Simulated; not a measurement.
Base system: a 64-atom supercell of Rh in the fcc (Cu type) structure (space group Fm-3m, No. 225; a = 3.8000 Å) at its relaxed geometry.

The values are results of DFT with r2SCAN, PAW potentials and a 500 eV plane-wave cutoff, scalar-relativistic without spin-orbit coupling, not measurements.

For the base:

* **Pressure**: 0.1 GPa

The change: one Rh atom is added in an open site, starting 1.90 Å from the nearest host atom, atoms relaxed at fixed cell, starting from a slightly rattled geometry.

Task: What does the calculation give for the formation energy, final site of the added atom, pressure and largest displacement of a host atom from its site in the perfect cell after the change?

Result: The formation energy E(defect cell) − (N_defect/N_perfect) E(perfect cell), N the atom counts is 7.1 eV; the added atom stays in the octahedral site, with its nearest Rh neighbours at 2.29 Å; the pressure increases by 9.1 GPa (0.1 GPa → 9.2 GPa); the largest displacement of a host atom from its site in the perfect cell is 0.39 Å.

Neutral defects, no image correction. All final runs are without spin polarisation. Only this open site was tried: a dumbbell, in which two atoms share one lattice site, is usually the more stable self-interstitial in fcc metals and may lie lower in energy.
